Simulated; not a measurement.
```xyz
12
Lattice="2.9333 0.0000 0.0000 -1.4667 2.5403 0.0000 0.0000 0.0000 28.7463" Properties=species:S:1:pos:R:3 pbc="T T T"
Ag     0.0000     0.0000     0.0000
Ag     0.0000     1.6935     2.3989
Ag     0.0000     3.3871     4.7927
Ag     0.0000     0.0000     7.1866
Ag     0.0000     1.6935     9.5805
Ag     0.0000     3.3871    11.9742
Ag     0.0000     0.0000    14.3731
Ag     0.0000     3.3871    16.7720
Ag     0.0000     1.6935    19.1658
Ag     0.0000     0.0000    21.5597
Ag     0.0000     3.3871    23.9536
Ag     0.0000     1.6935    26.3474
```

The numbers are results of PBE (plane waves to 420 eV, PAW), not measurements. Spin–orbit coupling is left out. Its k-point mesh 27×27×4, Fermi–Dirac width 0.1 eV.

Task: This stack holds a planar fault. Which, and at what energy?

Result: 2 × twin boundary in 3C of Ag, layers hccccchccccc; about 10 mJ/m² each.
